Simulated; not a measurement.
Base system: CdTe in the zinc blende structure (space group F-43m, No. 216).

```xyz
2
Lattice="0.0000 3.3090 3.3090 3.3090 0.0000 3.3090 3.3090 3.3090 0.0000" Properties=species:S:1:pos:R:3 pbc="T T T"
Te     4.9635     4.9635     4.9635
Cd     0.0000     0.0000     0.0000
```

The other end (x = 1) is HgTe in the zinc blende structure (space group F-43m, No. 216): 36.77 Å³/atom, gap zero.

Calculations: PBE (plane waves to 420 eV, PAW, no spin-orbit coupling).

For the base:

- Band gap: 0.59 eV
- Shortest interatomic distance: 2.866 Å

One thing is altered: a fraction x = 0.5 of the Cd sites is given to Hg, ordered in a cell of 8 atoms (starting symmetry I-42d) and fully relaxed.

Starting cell:

```xyz
8
Lattice="0.0000 -6.6344 0.0000 0.0000 0.0000 -6.6344 6.6344 3.3172 3.3172" Properties=species:S:1:pos:R:3 pbc="T T T"
Te     4.9758    -1.6586    -1.6586
Te     4.9758     1.6586     1.6586
Te     1.6586    -1.6586    -4.9758
Te     1.6586    -4.9758    -1.6586
Cd     0.0000     0.0000     0.0000
Hg     6.6344     0.0000     0.0000
Hg     3.3172    -3.3172     0.0000
Cd     3.3172     0.0000    -3.3172
```

Q: How does this affect the band gap, deviation of the volume from the linear and shortest interatomic distance?

A: The band gap becomes zero (base: 0.59 eV); the deviation of the volume from the linear (Vegard-type) interpolation comes out as 0.0 %; the shortest interatomic distance stays essentially unchanged (2.866 Å against 2.867 Å).

These are small ordered cells, not random alloys; other orderings at the same x differ. Spin-orbit coupling, missing from the scalar runs, can matter with Hg and Te. No phonon test of stability was made. The final runs are not spin-polarised. HgTe is a zero-gap semimetal in experiment too, but the zero gap of CdHgTe2 is put down to PBE's underestimation of gaps: real alloys with equal parts of Cd and Hg are semiconductors.

The program is an electronic-structure code.
